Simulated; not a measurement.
Results of PBE-D4 (PAW) for B2O3 (P3₁21, No. 152).

Settings: plane-wave cutoff 500 eV, scalar-relativistic PAW data made under PBE.

Computed at the level's own relaxed cell.

Problem. Estimate the volume per atom, lattice parameter a and lattice parameter c that the calculation returns.

Solution. 
- volume per atom = 9.28 Å³/atom
- lattice parameter a = 4.364 Å
- lattice parameter c = 8.437 Å

The computed numbers hold no vibrational or temperature effects.

It cost around 6 core-minutes (rough) of CPU time.
